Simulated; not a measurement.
We consider A15 Cr₃Si, described by revPBE (plane waves, PAW).

Run with plane-wave cutoff 520 eV, 12×12×12 k mesh, Fermi–Dirac smearing 0.05 eV, no spin polarisation, scalar-relativistic PAW data made under PBE.

A third-order Birch–Murnaghan fit to the energies gives V0 = 11.647 Å³/atom, B0 = 236 GPa, B′ = 4.3.

| V (Å³/atom) | P (GPa) |
|---|---|
| 10.948 | (withheld) |
| 11.181 | 10.55 |
| 11.413 | (withheld) |
| 11.646 | 0.01 |
| 11.879 | -4.48 |
| 12.112 | -8.52 |
| 12.345 | (withheld) |

### Question
Estimate the withheld pressures from this fit; the answers are the runs' own values.

### Answer

- 10.948, P (GPa): 16.71
- 11.413, P (GPa): 5.00
- 12.345, P (GPa): -12.15

The formula P = (3/2) B0 (x^(7/3) − x^(5/3)) [1 + (3/4)(B′ − 4)(x^(2/3) − 1)] with x = V0/V meets the computed pressures within 0.03 GPa when these rounded values are put in.

Static lattice: no zero-point or thermal effects.

Computing time: very roughly 2.9 core-minutes.
